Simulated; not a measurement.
A run: ScAl3 with a change (biaxial strain +2.33 %, plane normal [001], relaxed out of plane); PBE, no spin-orbit coupling, earlier PAW set.

Input:

Input:
```yaml
crystal:
  lattice:
    - [4.2023056143, 0, 0]
    - [0, 4.2023056143, 0]
    - [0, 0, 4.0587791986]
  atoms:
    - { symbol: Al, position: [0, 0.5, 0.5] }
    - { symbol: Al, position: [0.5, 0.5, 0] }
    - { symbol: Al, position: [0.5, 0, 0.5] }
    - { symbol: Sc, position: [0, 0, 0] }
basis: { ecutwfc: 420, ecutrho_ratio: 4, xc_grid: 2, fft_grid_basis: typed }
kpoints: { mp_grid: { grid: [14, 14, 14] } }
hamiltonian:
  xc: pbe
  dispersion: none
  pseudopotentials: { paw: { folder: ./paw }, kind: paw }
scf: { occupations: { method: fermi_dirac, width: 0.1 } }
relax: { f_tol: 0.005, max_steps: 50, cell: { stress_tol: 0.01, fix: [a, b, gamma] } }
output: { forces: true, stress: true }
checkpoint: { write: state.ck, write_every: 1000 }
```

Output (explanatory and most iteration lines left out):

```
Relaxation: its limit of steps is 50 (relax.max_steps)
Pseudopotential: Al, paw, valence charge 3
Pseudopotential: Sc, paw, valence charge 11
Crystal: 4 atoms, lattice volume = 71.675 Å³
Basis set: ecut = 420 eV, 1385 PW (Γ), exchange–correlation on 60×60×60 points (8 copies of the dense FFT grid, shifted against one another)
Bands: 14, of which v1, the nominal top of the filled ones, is band 10 counted from 1 (9 counted from 0)
Symmetry: 16 space group operations
Space group: P4/mmm (ITA 123), of the structure as read, at distance tolerance 4.2e-5 Å
k-points: 288 of 2744
Functional: x = pbe(κ = 0.804, μ = 0.2195149727645171), c = pbe(β = 0.06672455060314922)
SCF iter   1: F=—  HF=-3750.379012 eV  |F-HF|=—  |Δ(HF+E_count)|=         —  Δρ=2.46e-2  dr2=8.44e-1  ethr=3.10e-3  ⟨swp⟩=5.5  Hψ=21752  notcnv=0
SCF iter   2: F=—  HF=-3750.228658 eV  |F-HF|=—  |Δ(HF+E_count)|=   1.50e-1  Δρ=1.58e-2  dr2=2.67e-1  ethr=3.10e-3  ⟨swp⟩=2.0  Hψ=7157  notcnv=0
SCF 1 converged in 7 iterations: F = -3750.114965 eV  dr2 = 5.91e-9
relax step   1: F+E_penalty+E_count = -3750.11496547 eV  Δ(F+E_penalty+E_count) = +0.000e0 eV  max|allowed force component| = 5.300e-31 eV/Å  Δτ_max = 0.0000 Å  P = -2.682 GPa  Ω = 71.675 Å³  fix = [a, b, gamma]  reactions: a -4.106, b -4.106 GPa  (7 SCF iters, dr2 threshold 1.00e-7 eV, accepted)
[... steps on the carried basis left out ...]
relax step   3: F+E_penalty+E_count = -3750.11499121 eV  Δ(F+E_penalty+E_count) = -3.284e-5 eV  max|allowed force component| = 4.807e-30 eV/Å  Δτ_max = 0.0000 Å  P = -2.762 GPa  Ω = 71.748 Å³  energy of the carried Pulay correction = -1.211e-5 eV  fix = [a, b, gamma]  reactions: a -4.143, b -4.143 GPa  (4 SCF iters, dr2 threshold 4.26e-8 eV, accepted)
Crystal: 4 atoms, lattice volume = 71.748 Å³
SCF iter   1: F=—  HF=-3750.115092 eV  |F-HF|=—  |Δ(HF+E_count)|=         —  Δρ=2.40e-6  dr2=3.16e-9  ethr=5.50e-8  ⟨swp⟩=2.7  Hψ=33110  notcnv=0
SCF iter   2: F=—  HF=-3750.115004 eV  |F-HF|=—  |Δ(HF+E_count)|=   8.77e-5  Δρ=1.25e-6  dr2=1.33e-9  ethr=1.58e-11  ⟨swp⟩=2.3  Hψ=7517  notcnv=0
SCF 4 converged in 5 iterations: F = -3750.115004 eV  dr2 = 1.27e-12
SCF converged after 5 iterations
Free energy (F): -3750.115004 eV
Internal energy: -3750.067942 eV  (E = F + TS)
E sigma→0 (E₀):  -3750.091473 eV
Entropy (-TS):   -0.047062 eV (-11.766 meV/atom)
Fermi energy:    8.666998 eV
--- Forces (eV/Å), atoms counted from 1 ---
  atom   1  Al     0.00000000     0.00000000     0.00000000
  atom   2  Al    -0.00000000     0.00000000     0.00000000
  atom   3  Al     0.00000000     0.00000000     0.00000000
  atom   4  Sc     0.00000000     0.00000000     0.00000000
--- Stress (GPa, compression-positive) ---
       -4.142602       0.000000       0.000000
        0.000000      -4.142602       0.000000
        0.000000       0.000000       0.000183
  P = ⅓ Tr σ = -2.7617 GPa (-27.617 kbar)
--- Relaxed structure (3 steps of the walk, 3 accepted, 1 SCFs on fresh bases) ---
  cell:  # Å, volume = 71.7484 Å³
    - [4.2023056143, 0.0, 0.0]
    - [0.0, 4.2023056143, 0.0]
    - [0.0, 0.0, 4.062909506627893]
  atoms:
    - { symbol: Al, position: [-2.125917981013075e-37, 0.5, 0.5] }
    - { symbol: Al, position: [0.5, 0.5, 0.0] }
    - { symbol: Al, position: [0.5, -2.237808401035544e-38, 0.5] }
    - { symbol: Sc, position: [1.9021371409160335e-37, -2.2378084005145136e-38, 0.0] }
```

Stability against distortions was not tested. The final runs are not spin-polarised. The cell was made from ScAl₃ in the Cu3Au type structure (space group Pm-3m, No. 221) by this change: biaxial strain +2.33 %, plane normal [001], relaxed out of plane.
